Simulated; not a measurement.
cubic perovskite BaTiO3, (001) cell, strained to KTaO3 (BaTiO3 held in this type, which need not be the stable form; untilted and non-polar, as the cell's symmetry holds it, where a distortion can lie lower; held in plane at the lattice of KTaO3): strain +0.13 and +0.13 % in plane, -0.10 % along the normal after relaxing.

```
CELL_PARAMETERS angstrom
      4.02460     0.00000     0.00000
      0.00000     4.02460     0.00000
      0.00000     0.00000     4.01540
ATOMIC_POSITIONS crystal
  Ba 0.00000 0.00000 0.00000
  O  0.50000 0.50000 0.00000
  Ti 0.50000 0.50000 0.50000
  O  0.50000 0.00000 0.50000
  O  0.00000 0.50000 0.50000
```

Values marked by level come from PBE (plane waves to 420 eV, PAW); r2SCAN (plane waves to 500 eV, PAW); PBE with spin-orbit coupling (plane waves to 420 eV, PAW); HSE06 (plane waves to 420 eV, PAW); HSE06 with spin-orbit coupling (plane waves to 420 eV, PAW). Geometries and values that name no level are of the first. Values not marked SOC have no spin–orbit coupling; the runs are not spin-polarised; PBE gaps are too small against experiment. Its k-point mesh 8×8×8, Fermi–Dirac width 0.01 eV. HSE06 ran on meshes of its own (5×5×5, 4×4×4); its edges and gaps are taken over the mesh and over extra points off it, mostly where PBE has its edges.

All levels ran on one geometry.

```
level       mesh  gap (eV)  valence edge over the mean potential (eV)  conduction edge (eV)
---------  -----  --------  -----------------------------------------  --------------------
PBE        8×8×8      1.78                                       4.55                  6.33
r2SCAN     8×8×8      2.12                                       4.24                  6.36
HSE06      5×5×5       [?]                                        [?]                   [?]
PBE+SOC    8×8×8      1.76                                       4.56                  6.32
HSE06+SOC  4×4×4       [?]                                        [?]                   [?]
```

Problem. Some entries are withheld; supply them.

Solution. 
- HSE06, gap (eV): 3.16
- HSE06, valence edge over the mean potential (eV): 3.53
- HSE06, conduction edge (eV): 6.69
- HSE06+SOC, gap (eV): 3.13
- HSE06+SOC, valence edge over the mean potential (eV): 3.54
- HSE06+SOC, conduction edge (eV): 6.67
